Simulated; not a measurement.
```yaml
crystal:
  lattice:
    - [3.93647, 0.00000, 0.00000]
    - [0.00000, 3.93647, 0.00000]
    - [0.00000, 0.00000, 35.88376]
  atoms:
    - { symbol: Pb, position: [0.00000, 0.00000, 0.02342] }
    - { symbol: O, position: [0.50000, 0.50000, 0.01208] }
    - { symbol: Ti, position: [0.50000, 0.50000, 0.07515] }
    - { symbol: O, position: [0.50000, 0.00000, 0.06877] }
    - { symbol: O, position: [0.00000, 0.50000, 0.06877] }
    - { symbol: Pb, position: [0.00000, 0.00000, 0.13686] }
    - { symbol: O, position: [0.50000, 0.50000, 0.12615] }
    - { symbol: Ti, position: [0.50000, 0.50000, 0.19113] }
    - { symbol: O, position: [0.50000, 0.00000, 0.18390] }
    - { symbol: O, position: [0.00000, 0.50000, 0.18390] }
    - { symbol: Pb, position: [0.00000, 0.00000, 0.25204] }
    - { symbol: O, position: [0.50000, 0.50000, 0.24174] }
    - { symbol: Ti, position: [0.50000, 0.50000, 0.30663] }
    - { symbol: O, position: [0.50000, 0.00000, 0.29933] }
    - { symbol: O, position: [0.00000, 0.50000, 0.29933] }
    - { symbol: Pb, position: [0.00000, 0.00000, 0.36789] }
    - { symbol: O, position: [0.50000, 0.50000, 0.35721] }
    - { symbol: Ti, position: [0.50000, 0.50000, 0.42221] }
    - { symbol: O, position: [0.50000, 0.00000, 0.41578] }
    - { symbol: O, position: [0.00000, 0.50000, 0.41578] }
    - { symbol: La, position: [0.00000, 0.00000, 0.49066] }
    - { symbol: O, position: [0.50000, 0.50000, 0.47190] }
    - { symbol: Sc, position: [0.50000, 0.50000, 0.54794] }
    - { symbol: O, position: [0.50000, 0.00000, 0.52958] }
    - { symbol: O, position: [0.00000, 0.50000, 0.52958] }
    - { symbol: La, position: [0.00000, 0.00000, 0.62729] }
    - { symbol: O, position: [0.50000, 0.50000, 0.60246] }
    - { symbol: Sc, position: [0.50000, 0.50000, 0.68424] }
    - { symbol: O, position: [0.50000, 0.00000, 0.66595] }
    - { symbol: O, position: [0.00000, 0.50000, 0.66595] }
    - { symbol: La, position: [0.00000, 0.00000, 0.76356] }
    - { symbol: O, position: [0.50000, 0.50000, 0.73874] }
    - { symbol: Sc, position: [0.50000, 0.50000, 0.82051] }
    - { symbol: O, position: [0.50000, 0.00000, 0.80222] }
    - { symbol: O, position: [0.00000, 0.50000, 0.80222] }
    - { symbol: La, position: [0.00000, 0.00000, 0.89982] }
    - { symbol: O, position: [0.50000, 0.50000, 0.87501] }
    - { symbol: Sc, position: [0.50000, 0.50000, 0.95715] }
    - { symbol: O, position: [0.50000, 0.00000, 0.93843] }
    - { symbol: O, position: [0.00000, 0.50000, 0.93843] }
```

Computed with PBE (plane waves to 420 eV, PAW). No spin–orbit coupling; the runs are not spin-polarised; with elements this heavy it can move edges by tenths of an eV. Its k-point mesh 9×9×1, Fermi–Dirac width 0.05 eV.

Question: This cell holds two materials in layers. Name them, say how far the nonpolar bulk of each is strained when held on this in-plane lattice, and whether band offsets can be read from the cell.

Answer: A (001) superlattice of 4 unit cells of PbTiO3 and 4 of LaScO3 (both in the cubic perovskite type), in-plane lattice that of SrTiO3; the cell holds Pb4O24Ti4La4Sc4 (PbTiO3 and LaScO3 held in this type, which need not be the stable form; untilted, as the cell's symmetry holds it, where a distortion can lie lower; ending in P4mm with a mean c/a of 1.14, so no longer cubic: both layers are polar, and the LaScO3 layers are stretched along the normal far beyond their strained bulk below, which is held nonpolar).
```
Property                                                                                                                                                                                Result
-------------------------------------------------------------------------  -------------------------------------------------------------------------------------------------------------------
strain of bulk PbTiO3 held on this lattice, in plane and along the normal                                                                                                -0.76 %, then +0.65 %
strain of bulk LaScO3 held on this lattice, in plane and along the normal                                                                                                -3.30 %, then +1.70 %
band offsets                                                               not given, since the middle of a layer isn't like its bulk (the averaged potential bends, or planes rumple or pair)
```
